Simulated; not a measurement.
Seebeck coefficient (μV/K, mean over directions) of p-type SiC (F-43m) against carrier density, HSE06, rigid bands run with an electronic-structure code. Computed gap 2.23 eV; densities at which minority carriers matter at this gap, or further valleys turn the trend, are left out. Conductivity mass 0.64 mₑ (harmonic mean over directions), N_v = 1.4e20 cm⁻³ at 300 K.

```tsv
hole density	300 K	500 K	800 K
1e16 cm⁻³	1028	1088	1142
1e17 cm⁻³	830	?	944
1e18 cm⁻³	?	691	745
3e18 cm⁻³	537	596	651
1e19 cm⁻³	434	493	547
3e19 cm⁻³	340	?	453
1e20 cm⁻³	239	296	350
3e20 cm⁻³	153	206	257
1e21 cm⁻³	76	116	161
```

### Question
What belongs in the gaps?

### Answer

- 1e17 cm⁻³, 500 K: 889
- 1e18 cm⁻³, 300 K: 632
- 3e19 cm⁻³, 500 K: 398

Rigid bands with a gap fixed in temperature, one relaxation time for all states, no polarons or phonon drag, and whether or not such doping can be reached. Spin-orbit coupling is left out; where it splits the top of the valence band, N_v and the p-type Seebeck coefficient come out somewhat high without it. Geometry: cell and atoms relaxed with PBEsol.
